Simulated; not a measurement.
Worked calculations on one periodic cell of amorphous Hf₁₈O₃₈Ge: Hf18O38Ge, 57 atoms, volume 741.4 Å³, made by a melt-quench on the CHGNet potential and relaxed with DFT. O atoms were pushed apart under 1.9 Å during the dynamics, to hinder bonds among them. It is a model cell: composition and starting density were chosen by hand, and all elements were melted together. Cycles of charging were run to anneal it. Level of theory: PBE, scalar-relativistic without spin-orbit coupling (plane waves to 420 eV, PAW). Sampling: a 2×2×2 Γ-centred mesh; Fermi-Dirac width 0.02 eV; no spin polarisation. Its volume was held where the quench left it, its shape was free, and it stands at a mean pressure of 0.6 GPa with stress components up to 1.5 GPa; the relaxation ran on the zone centre alone. Its density went from a set 8.72 to 8.72 g/cm³. The cell is small and was quenched far faster than a real film, so it is one sample of the glass.

Q: Count formal charges (Hf +4, O -2, Ge +4). What does the count lead one to expect at the Fermi level, and what does the calculation give?

A: 18 × (+4) + 38 × (-2) + 1 × (+4) = 0. The charges balance, so the anion-derived valence states can be full and a gap can open. On this mesh the highest filled and lowest empty level lie 4.11 eV apart, the PBE gap of this cell.

Four energies for an added electron at PBE on the zone centre alone (charged cells in a uniform background, spin-polarised): neutral at the neutral geometry -308930.472 eV; charged at the neutral geometry -308914.937 eV; charged and relaxed -308915.148 eV; neutral at the charged geometry -308930.043 eV.

Q: Find the two relaxation energies and their sum, the reorganisation energy.

A: On charging: -308914.937 − (-308915.148) = 0.211 eV. On discharging: -308930.043 − (-308930.472) = 0.429 eV. The sum is 0.640 eV. The carrier's level spreads over 16 of the 57 atoms' worth, so it counts as partly localised, most on one Hf atom with neighbours O 2.08 Å, O 2.12 Å, O 2.15 Å, O 2.17 Å, O 2.23 Å, O 2.24 Å, O 2.24 Å (neutral geometry). The values are uncorrected: the image energy of a point charge in this cell, 2.84 × 14.40 / (2 × 9.1) = 2.3 eV before screening, is screened by electrons alone at the fixed geometry and by ions too after relaxing, and the carrier can be spread before it relaxes, so each term can be off by up to that value times 1/ε∞, some tenths of an eV. PBE's self-interaction favours spread-out carriers, so a hybrid can localise more.

Four energies for a hole at PBE on the zone centre alone (charged cells in a uniform background, spin-polarised): neutral at the neutral geometry -308930.472 eV; charged at the neutral geometry -308941.874 eV; charged and relaxed -308942.191 eV; neutral at the charged geometry -308929.273 eV.

Q: Find the two relaxation energies and their sum, the reorganisation energy.

A: On charging: -308941.874 − (-308942.191) = 0.317 eV. On discharging: -308929.273 − (-308930.472) = 1.199 eV. The sum is 1.516 eV. The carrier's level spreads over 3 of the 57 atoms' worth, so it counts as localised, most on one O atom with neighbours Hf 1.97 Å, Hf 2.05 Å (neutral geometry). The values are uncorrected: the image energy of a point charge in this cell, 2.84 × 14.40 / (2 × 9.1) = 2.3 eV before screening, is screened by electrons alone at the fixed geometry and by ions too after relaxing, and the carrier can be spread before it relaxes, so each term can be off by up to that value times 1/ε∞, some tenths of an eV. PBE's self-interaction favours spread-out carriers, so a hybrid can localise more.
